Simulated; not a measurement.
```
BeO
1.0
    2.69283     0.00000     0.00000
   -1.34641     2.33206     0.00000
    0.00000     0.00000     4.37281
Be O
2 2
Direct
  0.33333   0.66667   0.99988
  0.66667   0.33333   0.49988
  0.33333   0.66667   0.37762
  0.66667   0.33333   0.87762
```

Relaxed-ion tensors in this frame from PBEsol. Proper piezoelectric stress tensor e (C/m²):

```
 0.00   0.00   0.00   0.00  -0.08   0.00
 0.00   0.00   0.00  -0.08   0.00   0.00
-0.23  -0.23   0.38   0.00   0.00   0.00
```

Stiffness C (GPa):

```
 437   125  89.7   0.0   0.0   0.0
 125   437  89.7   0.0   0.0   0.0
89.7  89.7   475   0.0   0.0   0.0
 0.0   0.0   0.0   138   0.0   0.0
 0.0   0.0   0.0   0.0   138   0.0
 0.0   0.0   0.0   0.0   0.0   156
```

Obtain the piezoelectric strain tensor d.

d = e S with S = C⁻¹, in pC/N:

```
 0.0   0.0   0.0   0.0  -0.6   0.0
 0.0   0.0   0.0  -0.6   0.0   0.0
-0.6  -0.6   1.0   0.0   0.0   0.0
```
Away from Γ the polar cell without biaxial strain shows no imaginary mode on a 2×2×2 mesh.
